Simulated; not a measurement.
Take Rh in the fcc (Cu type) structure (space group Fm-3m, No. 225; a = 3.8322 Å; relaxed with 0.1 eV smearing) as the base. Axes: x, y, z lie along the cube axes.

Calculations: PBE (plane waves to 420 eV, PAW, spin-orbit coupling left out), earlier PAW set.

For the base:

- Shortest interatomic distance: 2.710 Å

It is then changed as follows: tensor shear ε_xz = +1.97 % (engineering shear γ = 0.0394), atoms relaxed at fixed cell.

Estimate the effect on the shortest interatomic distance.

The shortest interatomic distance decreases by 0.0534 Å (2.710 Å → 2.656 Å).

What happens to the stress?

The stress (xx, yy, zz, yz, xz, xy; compression positive) is (0.8, 0.0, 0.8, 0.0, -7.2, 0.0) GPa.

What happens to the energy relative to the base?

The energy goes up by 12 meV/atom.

The cells carry an imposed strain or load. Whether these cells are dynamically stable was not tested. All final runs are without spin polarisation.

The program is an electronic-structure code.
